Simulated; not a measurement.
Consider Co5Ge7 (space group I4mm, No. 107; a = 7.6394 Å, c = 5.8041 Å; non-magnetic; a known cobalt germanide). Axes: x, y, z lie along a, b, c of the conventional cell.

(Cell as relaxed with PBE.)

Levels (PAW): PBE (420 eV, no spin-orbit coupling); PBEsol (420 eV, no spin-orbit coupling).

Each level relaxes its own structure.

| base | PBE | PBEsol |
|---|---|---|
| volume per atom | 14.11 Å³ | 13.52 Å³ |
| lattice parameter a | 7.639 Å | 7.533 Å |
| band gap | zero | zero |

One thing is altered: tensile biaxial strain of 0.78 % in the plane normal to [001], as in epitaxy on a mismatched substrate; the out-of-plane cell vector and the atoms relax.

```tsv
quantity	PBE	PBEsol
pressure (mean of the normal stresses, compression positive)	-1.5 GPa	[?]
shortest interatomic distance	2.294 Å	[?]
```

Predict the PBEsol column.


- pressure (mean of the normal stresses, compression positive), PBEsol: -1.7 GPa
- shortest interatomic distance, PBEsol: 2.265 Å

PBE's pressure lies 0.2 GPa above PBEsol's; PBE's shortest interatomic distance lies 0.029 Å above PBEsol's (1.3 %). Neither level is exact; PBEsol is the comparison here, not a measurement.

A biaxial case was relaxed in a doubled cell and then solved in the primitive one. Without a gap, meshes like the base's 8×8×8 leave anisotropic stresses uncertain by several tenths of a GPa, and small strain energies with them. No phonon test of stability was made. Seeded moments were not kept for the base. All final runs are without spin polarisation. An odd electron count without spin: Co5Ge7.
